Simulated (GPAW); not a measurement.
## How a calculation on LaInPt4 (F-43m, 6 atoms in the cell) responds to its settings

LaInPt4 is modelled in the cubic space group F-43m (No. 216), Pearson symbol cF24. Cell: a = b = c = 7.702 Å, α = β = γ = 90.00°. La on 4a sees 12 Pt at 3.195 Å and 4 In at 3.335 Å. In on 4c is surrounded by 12 Pt at 3.192 Å and 4 La at 3.335 Å. Pt on 16e has 6 Pt at 2.708–2.739 Å and 3 In at 3.192 Å and 3 La at 3.195 Å. (Neighbours: up to the widest gap in distance over summed covalent radii, below 1.35, at either atom.)
(The calculation used a cell of 6 atoms; values per cell refer to that cell.)

Base run A: LDA (Perdew-Wang 92), GPAW PAW datasets LDA (gpaw-data 1.0.1) in GPAW, self-consistent single point.

Its settings: mode = pw; ecut = 800 eV; xc = LDA; kpts = 4 4 4; mesh shift (steps) = 0 0 0; occupations.name = fermi-dirac; occupations.width = 0.1 eV; nbands = -14; convergence.density = 1e-05 e/electron; convergence.energy = 1e-05 eV/electron; symmetry.symmorphic = false; symmetry.tolerance = 0.0005; maxiter = 120.

The starting cell comes from a database of computed structures (which also holds hypothetical and non-ambient phases and stackings), without a prior relaxation at this level. Spin polarisation is off. In the base run, with a pressure of about -8 GPa the cell is away from its equilibrium volume at this level.

ΔF is the free energy per atom less that of run A. All runs share the 4 × 4 × 4 k-mesh, which is coarse for a metal at small smearing widths: there ΔF and TS also carry its sampling error and aren't the converged limit of zero width. 

```json
[
 {"run": "A", "occupations.width": "0.1 eV", "ΔF (meV/atom)": "0.00", "pressure (GPa)": "-7.95", "largest force (eV/Å)": "0.043", "TS (meV/atom)": "12.7"},
 {"run": "B", "occupations.width": "0.002 eV", "ΔF (meV/atom)": "9.1", "pressure (GPa)": "-8.03", "largest force (eV/Å)": "0.050", "TS (meV/atom)": "0.1"},
 {"run": "C", "occupations.width": "0.01 eV", "ΔF (meV/atom)": "8.7", "pressure (GPa)": "-8.03", "largest force (eV/Å)": "0.048", "TS (meV/atom)": "0.6"},
 {"run": "D", "occupations.width": "0.025 eV", "ΔF (meV/atom)": "7.6", "pressure (GPa)": "-8.00", "largest force (eV/Å)": "0.049", "TS (meV/atom)": "2.0"},
 {"run": "E", "occupations.width": "0.05 eV", "ΔF (meV/atom)": "5.4", "pressure (GPa)": "-7.97", "largest force (eV/Å)": "0.046", "TS (meV/atom)": "4.7"},
 {"run": "F", "occupations.width": "0.15 eV", "ΔF (meV/atom)": "-7.8", "pressure (GPa)": "-7.93", "largest force (eV/Å)": "0.036", "TS (meV/atom)": "28.2"},
 {"run": "G", "occupations.width": "0.2 eV", "ΔF (meV/atom)": "-19.2", "pressure (GPa)": "-7.81", "largest force (eV/Å)": "0.022", "TS (meV/atom)": "54.5"},
 {"run": "H", "occupations.width": "0.3 eV", "ΔF (meV/atom)": "-56.6", "pressure (GPa)": "-7.40", "largest force (eV/Å)": "0.008", "TS (meV/atom)": "145.0"},
 {"run": "I", "occupations.width": "0.5 eV", "ΔF (meV/atom)": "-203.4", "pressure (GPa)": "-5.58", "largest force (eV/Å)": "0.055", "TS (meV/atom)": "500.0"},
 {"run": "J", "occupations.width": "0.8 eV", "ΔF (meV/atom)": "-628.5", "pressure (GPa)": "-0.85", "largest force (eV/Å)": "0.096", "TS (meV/atom)": "1463.4"}
]
```

Run D against A: The free energy goes up by 7.6 meV/atom, the pressure hardly changes (-7.95 to -8.00 GPa) and the largest force goes from 0.043 to 0.049 eV/Å.

Run H against A: The free energy drops by 56.6 meV/atom, the pressure goes from -7.95 to -7.40 GPa and the largest force goes from 0.043 to 0.008 eV/Å.

Run F against A: The free energy goes down by 7.8 meV/atom, the pressure moves little (-7.95 to -7.93 GPa) and the largest force goes from 0.043 to 0.036 eV/Å.
